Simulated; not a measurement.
AlN-ML on AlN-ML on AlN-ML on AlN-ML (facing N atop N, which symmetry holds and which is mostly a maximum against sliding; AlN-ML a predicted or substrate-bound sheet, here free), space group P-3m1.

```yaml
crystal:
  lattice:
    - [3.12142, 0.00000, 0.00000]
    - [-1.56071, 2.70323, 0.00000]
    - [0.00000, 0.00000, 28.05000]
  atoms:
    - { symbol: Al, position: [0.33333, 0.66667, 0.30135] }
    - { symbol: N, position: [0.66667, 0.33333, 0.30100] }
    - { symbol: Al, position: [0.00000, 0.00000, 0.43402] }
    - { symbol: N, position: [0.66667, 0.33333, 0.43400] }
    - { symbol: Al, position: [0.33333, 0.66667, 0.56597] }
    - { symbol: N, position: [0.66667, 0.33333, 0.56599] }
    - { symbol: Al, position: [0.00000, 0.00000, 0.69867] }
    - { symbol: N, position: [0.66667, 0.33333, 0.69901] }
```

All values below come from PBE+D3(BJ) (plane waves to 420 eV, PAW). Spin–orbit coupling is left out; PBE gaps are too small against experiment. Its k-point mesh 12×12×1, Fermi–Dirac width 0.01 eV. A dipole correction is on.

### Question
List the levels next to the gap at Γ (each layer is in its 1×1 cell, so no bands are folded), from the top of the valence band (the table ends after a fixed count of bands, which can cut a degenerate set).

### Answer
| band | E − E_v (eV) |
|---|---|
| v4 | -1.056 |
| v3 | -1.056 |
| v2 | -1.055 |
| v1 | -1.055 |
| c1 | 1.834 |
| c2 | 2.578 |
| c3 | 3.499 |
| c4 | 4.405 |
